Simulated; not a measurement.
A structure of rock-salt MgO (1 1 0) on silicon (1 1 0) (film strained to the substrate, faces as cut) off equilibrium:

```xyz
80
Lattice="7.7357 0.0000 -0.1413 0.0000 5.4700 0.0051 0.7631 1.3943 27.9765" Properties=species:S:1:pos:R:3 pbc="T T T"
Si     4.4878     2.4824     3.0008
Si     0.5785     2.5601     2.8010
Si     6.4162     1.1640     2.7148
Si     2.5077     1.2045     3.0090
Si     6.2057     5.2915     0.6458
Si     2.4231     5.2092     1.2361
Si     0.4639     4.0109     0.7058
Si     4.3785     3.9592     1.2577
Si     0.7732     2.5221     6.7983
Si     4.6465     2.5087     6.7557
Si     2.7003     1.1508     6.8206
Si     6.5871     1.1466     6.6803
Si     2.6082     5.2602     4.9015
Si     6.5080     5.2724     4.7249
Si     4.5713     3.9095     4.8609
Si     0.6787     3.8858     4.8202
Si     4.7877     2.4805    10.5611
Si     0.9407     2.5019    10.7540
Si     6.7506     1.1280    10.5360
Si     2.8478     1.1156    10.7051
Si     6.6649     5.2366     8.6137
Si     2.7760     5.2379     8.7493
Si     0.8538     3.8601     8.7717
Si     4.7186     3.8796     8.6671
Si     1.1487     2.3448    14.8826
Si     4.9409     2.4193    14.1257
Si     3.1448     1.0679    14.7513
Si     6.8909     1.1628    14.2586
Si     2.9283     5.2168    12.7082
Si     6.8455     5.2024    12.4472
Si     4.8703     3.9193    12.4107
Si     1.0270     3.8192    12.7829
Mg     2.3828     1.6101    18.0075
Mg     4.9433     5.2334    18.0003
Mg     7.5600     3.3376    17.9834
Mg     2.4018     4.3774    16.6300
Mg     5.0837     2.6357    16.6526
Mg     7.3696     5.8291    16.6281
Mg     7.6379     3.3616    20.9326
Mg     2.4826     1.5604    20.9794
Mg     5.0593     5.1983    20.9631
Mg     7.5894     6.0847    19.4902
Mg     2.4425     4.3104    19.5549
Mg     5.0284     2.4851    19.5192
Mg     5.1244     5.1487    23.8874
Mg     7.7136     3.3503    23.8515
Mg     2.5685     1.5577    23.9149
Mg     5.0982     2.4455    22.4425
Mg     7.6766     6.0892    22.4271
Mg     2.5219     4.2859    22.4744
Mg     2.7586     1.7479    26.7780
Mg     5.0338     4.9258    26.7487
Mg     7.7921     3.3494    26.7734
Mg     2.5840     4.2794    25.4179
Mg     5.2143     2.3772    25.4189
Mg     7.7662     6.0764    25.3987
O      3.5460     6.0955    16.5867
O      6.2220     4.2557    16.8373
O      1.1560     2.7151    16.6337
O      1.1277     5.2671    18.1190
O      3.6712     3.3893    18.0540
O      6.2663     1.5275    18.0392
O      1.1470     2.4772    19.5623
O      3.7400     6.1215    19.5169
O      6.3247     4.2727    19.5920
O      6.3471     1.5409    20.9673
O      1.2005     5.2032    21.0541
O      3.7580     3.3751    20.9624
O      6.4007     4.2725    22.4459
O      1.2224     2.4467    22.4962
O      3.8127     6.1033    22.4451
O      3.8334     3.3622    23.8133
O      6.4197     1.5277    23.9033
O      1.2728     5.1793    23.9878
O      3.8834     6.0756    25.3736
O      6.4849     4.2730    25.3595
O      1.2977     2.4133    25.4231
O      1.2893     5.0236    26.9124
O      3.9072     3.3333    26.5614
O      6.6525     1.6390    26.8555
```

All values below come from PBE (plane waves to 420 eV, PAW). No spin–orbit coupling; the runs are not spin-polarised. Its k-point mesh 3×4×1, Fermi–Dirac width 0.05 eV.

Task: What forces act on the atoms (eV/Å, in the order given), and what is the pressure?

Result: 
```
atom      Fx      Fy      Fz
----  ------  ------  ------
Si1    0.209  -0.112  -0.111
Si2   -0.110   0.111  -0.328
Si3    0.035   0.005  -0.175
Si4   -0.242   0.140  -0.206
Si5   -0.335  -0.041  -0.075
Si6    0.047  -0.083  -0.002
Si7    0.230  -0.239   0.291
Si8    0.163   0.030  -0.263
Si9    0.003  -0.037  -0.056
Si10  -0.033   0.038   0.034
Si11   0.044   0.051   0.031
Si12  -0.051   0.075  -0.078
Si13  -0.044  -0.089  -0.023
Si14  -0.079  -0.104  -0.230
Si15   0.003  -0.021   0.015
Si16   0.042   0.080  -0.058
Si17  -0.011  -0.023  -0.004
Si18  -0.036  -0.060   0.063
Si19   0.025   0.063   0.021
Si20   0.081   0.112   0.216
Si21  -0.043  -0.050  -0.029
Si22   0.035  -0.065   0.096
Si23  -0.008   0.061   0.069
Si24   0.017  -0.037  -0.042
Si25  -0.280   0.137  -0.302
Si26  -0.122  -0.004   0.362
Si27   0.315  -0.086   0.408
Si28   0.013   0.105  -0.014
Si29   0.013  -0.107   0.076
Si30   0.246  -0.142   0.182
Si31  -0.251   0.150   0.102
Si32   0.187  -0.104   0.313
Mg33   0.050   0.044   0.341
Mg34   0.289  -0.124   0.152
Mg35  -0.337   0.077   0.204
Mg36   0.167  -0.226   0.462
Mg37   0.357   0.341   0.249
Mg38  -0.599  -0.232   0.246
Mg39  -0.103   0.033   0.052
Mg40   0.032   0.003   0.147
Mg41   0.075  -0.051   0.096
Mg42  -0.126   0.022   0.198
Mg43   0.043  -0.038   0.189
Mg44   0.065   0.011   0.207
Mg45  -0.068  -0.008  -0.198
Mg46  -0.041   0.029  -0.204
Mg47   0.128  -0.016  -0.212
Mg48  -0.084   0.048  -0.083
Mg49  -0.032   0.004  -0.150
Mg50   0.101  -0.045  -0.069
Mg51   0.597   0.315  -0.328
Mg52  -0.331  -0.295  -0.186
Mg53  -0.130   0.124  -0.448
Mg54   0.335  -0.084  -0.206
Mg55  -0.321   0.142  -0.155
Mg56  -0.029  -0.037  -0.342
O57   -0.490   0.183  -1.540
O58    0.121  -0.101   0.147
O59    0.149  -0.025  -1.028
O60    0.129  -0.044  -0.711
O61   -0.162   0.092  -0.534
O62   -0.011   0.067  -0.376
O63    0.046  -0.011  -0.350
O64   -0.131   0.012  -0.360
O65    0.022   0.015  -0.154
O66    0.036  -0.004  -0.011
O67    0.035   0.000  -0.116
O68   -0.036  -0.009  -0.125
O69    0.034   0.003   0.139
O70   -0.053   0.001   0.106
O71   -0.031  -0.007   0.026
O72   -0.018   0.002   0.147
O73    0.127  -0.018   0.385
O74   -0.063   0.009   0.333
O75    0.069   0.020   0.392
O76    0.175  -0.042   0.586
O77   -0.160   0.036   0.694
O78   -0.192   0.075   1.048
O79   -0.080   0.002  -0.137
O80    0.380  -0.049   1.196
```

Pressure: -2.69 GPa.
